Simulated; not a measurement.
## Li2S: response to strain

The reference is Li$_{2}$S in the anti-fluorite structure (space group Fm-3m, No. 225).

```xyz
3
Lattice="0.0000 2.8528 2.8528 2.8528 0.0000 2.8528 2.8528 2.8528 0.0000" Properties=species:S:1:pos:R:3 pbc="T T T"
Li     1.4264     1.4264     1.4264
Li     4.2792     4.2792     4.2792
S      0.0000     0.0000     0.0000
```

Cartesian axes are those of the cell as printed.

Strains are applied to the cell and any free atomic positions relax; under biaxial strain the out-of-plane vector relaxes too.

All numbers come from PBE/PAW, spin-orbit coupling left out.

Candidates:
(a) biaxial strain +2.50 %, plane normal [001], relaxed out of plane
(b) biaxial strain −3.00 %, plane normal [001], relaxed out of plane
(c) biaxial strain +3.00 %, plane normal [001], relaxed out of plane
(d) biaxial strain +1.50 %, plane normal [001], relaxed out of plane

Problem. Order them by out-of-plane strain, lowest first.

Solution. (c) biaxial strain +3.00 %, plane normal [001], relaxed out of plane (-1.26 %), (a) biaxial strain +2.50 %, plane normal [001], relaxed out of plane (-1.06 %), (d) biaxial strain +1.50 %, plane normal [001], relaxed out of plane (-0.65 %), (b) biaxial strain −3.00 %, plane normal [001], relaxed out of plane (+1.43 %)

No phonon test of stability was made.
